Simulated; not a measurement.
System: PbI2 (model structure, started from the CdCl2 type, R-3m, No. 166, 3 atoms in the cell). Method: PBEsol (PAW).

Numerical settings: plane-wave cutoff 500 eV, 10×10×10 k mesh, Fermi–Dirac smearing 0.05 eV, scalar-relativistic PAW data made under PBE.

Cell (relaxed at this level):

```
PbI2
1.0
    2.26973     1.31043     7.15303
   -2.26973     1.31043     7.15303
    0.00000    -2.62086     7.15303
Pb I
1 2
Direct
  0.00000   0.00000   0.00000
  0.24652   0.24652   0.24652
  0.75348   0.75348   0.75348
```

Q: What does this level give for the band gap?

A: 
* **band gap**: 2.19 eV (on the SCF k mesh)

Spin–orbit coupling is not included; with these elements it can move the gap by several tenths of an eV or more.

Static lattice: no zero-point or thermal effects.

A model structure was made by putting elements into a prototype or built by hand; here it ended with the formula and space group of a phase in our tables.
